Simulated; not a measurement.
Start of a relaxation of Al(As,N) alloy cell Al16As13N3 (zinc blende start), prepared with a machine-learned potential:

```
CELL_PARAMETERS angstrom
     -5.48263     5.47617     5.48904
      5.48263    -5.47836     5.49123
      5.48263     5.47836    -5.49123
ATOMIC_POSITIONS crystal
  Al 0.04681 0.30099 0.80828
  Al 0.00159 0.50511 0.49689
  Al 0.99654 0.74654 0.20241
  Al 0.23989 0.99092 0.74442
  Al 0.00636 0.95216 0.00007
  Al 0.26011 0.25453 0.50103
  Al 0.29193 0.54313 0.24712
  Al 0.49364 0.74371 0.69580
  Al 0.20807 0.70519 0.00119
  Al 0.50346 0.95587 0.50000
  Al 0.49841 0.24529 0.25352
  Al 0.79455 0.54290 0.79836
  Al 0.45319 0.51147 0.00418
  Al 0.70545 0.75381 0.49835
  Al 0.74805 0.00012 0.24850
  Al 0.75195 0.25044 0.00207
  N  0.25000 0.52007 0.02007
  As 0.26071 0.74676 0.76678
  As 0.25000 0.98726 0.48726
  As 0.49360 0.26150 0.99853
  As 0.23930 0.25607 0.23606
  As 0.51076 0.51657 0.76359
  N  0.48768 0.73711 0.47561
  As 0.75000 0.98299 0.98299
  As 0.48074 0.97701 0.24121
  As 0.75478 0.25118 0.74516
  As 0.75000 0.51475 0.51475
  N  0.01232 0.73793 0.99943
  As 0.74522 0.74038 0.24640
  As 0.98924 0.00283 0.75581
  As 0.00640 0.25493 0.51790
  As 0.01926 0.51047 0.24627
```

Computed with PBE (plane waves to 420 eV, PAW). Scalar-relativistic, without spin–orbit coupling. Its k-point mesh 3×3×3, Fermi–Dirac width 0.01 eV.

Held fixed: nothing of the cell; free forces relaxed under 0.03 eV/Å.

Problem. What does it relax into, and how much energy is released?

Solution. The energy falls by 0.384 eV, and the end has space group C2, which the start had and the run cannot lower.

```
CELL_PARAMETERS angstrom
     -5.48213     5.41097     5.47087
      5.48213    -5.41539     5.47531
      5.48213     5.41539    -5.47531
ATOMIC_POSITIONS crystal
  Al 0.04623 0.29578 0.81068
  Al 0.00204 0.50856 0.49924
  Al 0.99430 0.74434 0.20674
  Al 0.23902 0.99025 0.74331
  Al 0.00796 0.95335 0.99948
  Al 0.26098 0.25430 0.50123
  Al 0.28593 0.53680 0.24798
  Al 0.49204 0.74152 0.69539
  Al 0.21407 0.71206 0.00088
  Al 0.50570 0.96244 0.50004
  Al 0.49796 0.24720 0.25652
  Al 0.78769 0.53623 0.79334
  Al 0.45377 0.51446 0.99955
  Al 0.71231 0.75565 0.49854
  Al 0.74491 0.99555 0.24506
  Al 0.75509 0.25014 0.00064
  N  0.25000 0.51678 0.01678
  As 0.25817 0.74719 0.76172
  As 0.25000 0.98681 0.48681
  As 0.49294 0.26007 0.99883
  As 0.24183 0.25355 0.23901
  As 0.50860 0.51492 0.75957
  N  0.49422 0.74401 0.48278
  As 0.75000 0.98267 0.98267
  As 0.48212 0.97830 0.24322
  As 0.75915 0.25449 0.75018
  As 0.75000 0.51505 0.51505
  N  0.00578 0.73856 0.99978
  As 0.74085 0.74103 0.24535
  As 0.99140 0.00097 0.75632
  As 0.00706 0.25589 0.51713
  As 0.01788 0.51111 0.24619
```
